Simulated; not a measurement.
Input and output of a self-consistent single point for BN (P6_3/mmc, 4 atoms in the cell) (unnamed code)

Method of the run: HSE06, PAW files made with PBE (plane waves; the unnamed code).

The input file:

Unnamed-code input:
```yaml
crystal:
  lattice:
    - [2.458612, 0.000000, 0.000000]
    - [-1.229306, 2.129220, 0.000000]
    - [0.000000, 0.000000, 7.242568]
  atoms:
    - { symbol: B, position: [0.666667, 0.333333, 0.750000] }
    - { symbol: B, position: [0.333333, 0.666667, 0.250000] }
    - { symbol: N, position: [0.000000, 0.000000, 0.750000] }
    - { symbol: N, position: [0.000000, 0.000000, 0.250000] }
basis:
  ecutwfc: 30.9 Ry
kpoints:
  mp_grid: { grid: [9, 9, 3] }
hamiltonian:
  xc: hse06
  pseudopotentials: { paw: { folder: ./paw }, kind: paw }
scf:
  occupations: { method: fixed }
output:
  forces: true
  eigenvalues: true
  stress: true
```

Log, with long lists cut:

```
WARN the atoms were moved onto the symmetric positions of the space group found under crystal.symmetry.tolerance 1.0e-5 (fractional …
WARN output.stress: scf.convergence.dr2_threshold = 1e-7 eV (the SCF's general default) is looser than the 4e-10 eV advised for a printed stress (1e-10 eV for …
WARN output.stress: scf.exx.energy_threshold = 1e-6 eV is looser than the 4e-8 eV advised for a stress under a hybrid functional (1e-8 eV for each atom of the …
Pseudopotentials: kind: paw
Pseudopotential: B, paw, valence charge 3
Pseudopotential: N, paw, valence charge 5
davidson cushion auto → on  (no smearing: the cushion is to keep the highest requested band from converging to the state above it …
Crystal: 4 atoms, lattice volume = 37.914 Å³
Basis set: ecut = 420.4159175005146 eV, 727 PW (Γ), exchange–correlation on 36×36×100 points (8 copies of the dense FFT grid, shifted against one another)
Bands: 12, of which v1, the nominal top of the filled ones, is band 8 counted from 1 (7 counted from 0)
Symmetry: 24 space group operations
Space group: P63/mmc (ITA 194), of the structure as read, at distance tolerance 3.4e-5 Å
k-points: 24 of 243
PAW frozen core: B, regenerated for the run's functional, and the local potential with it
PAW frozen core: N, regenerated for the run's functional, and the local potential with it
Initial density: superposition of atomic densities (chi_scale 0.1, normalization cell, long waves kept (reshape's long-wave potential 0.01 eV rms))
Initial wavefunctions: pseudopotential atomic-orbital guess
Eigensolver: davidson
Functional: x = pbe(κ = 0.804, μ = 0.2195149727645171), c = pbe(β = 0.06672455060314922), warm-up for x = pbe(κ = 0.804, μ = 0.2195149727645171) + 0.25 (exact − pbe) at short range (hse, ω = 0.20786987370883472 Å⁻¹), c = pbe(β = [...]
   [... inner SCF lines left out ...]
SCF 1 stopped early in 5 iterations: F = -1084.723981 eV  dr2 = 6.82e-4
Functional: x = pbe(κ = 0.804, μ = 0.2195149727645171) + 0.25 (exact − pbe) at short range (hse, ω = 0.20786987370883472 Å⁻¹), c = pbe(β = 0.06672455060314922); HSE06 as pw.x's `hse` composes it (authors' and Libxc's form: `xc: wpbeh`)
Exchange kernel: α = 0.2500, screened, ω = 0.2079 Å⁻¹, Wigner–Seitz truncation, v(0) = 1046.2648 eV·Å³, q-mesh 9×9×3, nearest image of the exchange supercell L = 21.73 Å, pair-density grid 15×15×36, without the augmentation charges, whose exchange [...]
SCF 2 stopped early in 6 iterations: F = -1085.005442 eV  dr2 = 1.46e-6
hybrid outer 1: dexx = +6.164e-3 eV, tail = 1.11e-5 eV
Exchange kernel: α = 0.2500, screened, ω = 0.2079 Å⁻¹, Wigner–Seitz truncation, v(0) = 1046.2648 eV·Å³, q-mesh 9×9×3, nearest image of the exchange supercell L = 21.73 Å, pair-density grid 15×15×36, without the augmentation charges, whose exchange [...]
SCF 3 converged in 3 iterations: F = -1085.005507 eV  dr2 = 3.36e-9
hybrid outer 2: dexx = +1.626e-7 eV, tail = 1.04e-8 eV, Δε = 1.89e-3 eV (about 6.20e-5 eV left of the loop's levels)
the search or the solves at the SCF's close seem to have found levels that the self-consistency loop had missed (the run counts 1) …
hybrid SCF converged: 2 outer / 9 inner (+5 warm-up), last move |dexx| = 1.63e-7 eV, tail = 1.04e-8 eV
Stability not checked (fock_operator)
Free energy (F): -1085.005507 eV
Frozen-core exchange: fock
Harris-Foulkes:  -1085.005507 eV  (|F-HF|=1.81e-9)
Internal energy: -1085.005507 eV  (E = F + TS)
E sigma→0 (E₀):  -1085.005507 eV
Fermi energy:    3.713560 eV
--- Per-component energies (eV) ---
  E_band       = -74.487357
  E_kinetic    = 368.452587
  E_local      = -766.240467  (includes V_loc(G=0)·N_el)
  E_nonlocal   = 85.375714
  E_hartree    = 270.159100
  E_xc         = -149.869841
  E_vxc        = -183.121926  (∫ρ·V_xc dr)
  E_exx        = -39.236305  (= α·E_x^exact, valence–valence)
  E_paw        = -411.179824  (= ΣΔE_a)
  E_vpaw       = -40.800888  (= ΣTr[D̂ρ^β])
  E_aug_tail   = 0.001846  (compensation charges beyond the density's cutoff)
  E_ewald      = -442.398908
  E_core_change = -0.069406  (= ΣΔE_core)
  E_smearing   = -0.000000  (= −TS)
  E_closure    = -0.000001  (closes the sum)
  Σ components = -1085.005507   (vs F -1085.005507, Δ=0.00e0)
--- Forces (eV/Å), atoms counted from 1 ---
  atom   1  B      0.00000000    -0.00000000    -0.00000000
   [... zero for the other atoms too ...]
  max |Σ_I F_I| component: 2.78e-17 eV/Å
--- Stress (GPa, compression-positive) ---
       15.897221       0.000000       0.000000
        0.000000      15.897221       0.000000
        0.000000       0.000000       1.794175
  P = ⅓ Tr σ = 11.1962 GPa (111.962 kbar)
  The stress holds the Pulay correction. Without it, at fixed plane waves, as pw.x and ABINIT print it: P = 10.9504 GPa
--- Band table (eV; the first three rows and the last of 24) ---
  k-point 0: bands = ["-16.5094", "-16.3586", "-3.3422", "-1.9209", "1.8409", "1.8409", "1.8535", "1.8535", "9.2686", "14.1820", "17.1883", "17.1883"]
  k-point 1: bands = ["-16.4726", "-16.3972", "-3.0272", "-2.3236", "1.8442", "1.8442", "1.8504", "1.8504", "10.2561", "12.5389", "17.2068", "17.2068"]
  k-point 2: bands = ["-16.2399", "-16.0937", "-2.9634", "-1.5673", "0.7671", "0.8030", "1.3397", "1.3560", "9.7063", "14.2287", "16.9278", "17.0121"]
  k-point 23: bands = ["-12.2654", "-12.2326", "-5.6346", "-5.6346", "-4.6721", "-4.6721", "3.2237", "3.5443", "9.5744", "9.5744", "16.7704", "16.7704"]
```

The run converged, with 14 iterations in all over 3 SCF loops.

The starting cell comes from a database of computed structures (which also holds hypothetical and non-ambient phases and stackings), without a prior relaxation at this level. It is layered BN with N above N and B above the ring centres, not the usual stacking of hexagonal BN (B above N), which has the same space group. Its lattice was rescaled by a random factor within 2.5 % of one. With a pressure of about 11 GPa the cell is away from its equilibrium volume at this level. The unnamed code's pressure includes its estimate of the finite-basis (Pulay) stress. Another mesh or the band path of this cell gives a smaller gap than the levels on this mesh do, so a gap taken from this run's band table is not converged in the mesh.

Cost on one core of a shared machine: roughly 50 s.
